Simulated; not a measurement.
The starting structures come from a database of crystals and need not be the phases stable at ambient conditions.

 Where the default PAW files enter, the runs use the earlier of the program's two default sets.

Data:

```
GaP
1.0
    3.84172     0.00000     0.00000
   -1.92086     3.32703     0.00000
    0.00000     0.00000     6.33293
Ga P
2 2
Direct
  0.66667   0.33333   0.50005
  0.33333   0.66667   0.00005
  0.66667   0.33333   0.87395
  0.33333   0.66667   0.37395
```

Space group of this cell: P6_3mc, wurtzite. The cell is taken as given.

The numbers are results of r2SCAN (plane waves, PAW), not measurements.

The current runs along the normal of the first two printed vectors; no spin-orbit coupling. Scaled by the factor s: all lengths (ions clamped). Meshes 12×12×6 and 12×12 across the current in all rows.

| s | mean pressure (GPa) | slowest mid-gap decay constant κ (1/Å) |
|---|---|---|
| 0.98 | 6.2 | 0.134 |
| 1.00 | 0.1 | 0.122 |
| 1.02 | -4.5 | ? |

Q: Take the slope of the slowest mid-gap decay constant κ against ln s from the two given rows, extrapolate to s = 1.02, and say what the run there gives.

A: Slope = (0.134 − 0.122) / ln 0.98 = -0.594 1/Å. The line gives 0.122 + (-0.594) × ln 1.02 = 0.110 1/Å. The run gives 0.105 1/Å, 0.005 1/Å under the line, 45 % of the predicted step.
